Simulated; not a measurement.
SrO: response to strain

Base system: SrO in the rock salt structure (space group Fm-3m, No. 225).

```
SrO
1.0
    0.00000     2.59746     2.59746
    2.59746     0.00000     2.59746
    2.59746     2.59746     0.00000
Sr O
1 1
Direct
  0.00000   0.00000   0.00000
  0.50000   0.50000   0.50000
```

Cartesian axes are those of the cell as printed.

Strains are applied to the cell and any free atomic positions relax; under biaxial strain the out-of-plane vector relaxes too.

The values are results of PBE, no spin-orbit coupling, not measurements.

Notes on the quantities. energy relative to the base: free energy F.

| biaxial strain, plane normal [111], relaxed out of plane (%) | energy relative to the base (meV/atom) |
|---|---|
| -2.5 | 12.6 |
| -2.08 | 8.6 |
| -1.67 | 5.5 |
| -1.25 | 3.1 |
| -0.83 | ? |
| -0.42 | 0.3 |
| 0 | 0.0 |

**Question.** Fit ΔE = Aε² + Bε³ (ε in %) to the rows shown and predict the withheld row.

**Answer.** Least squares on the printed values gives A = 1.90 and B = -0.046 meV/atom (largest residual 0.0 meV/atom); this predicts 1.3 meV/atom, and the run gives 1.4 meV/atom, in agreement.

Stability against distortions was not tested.
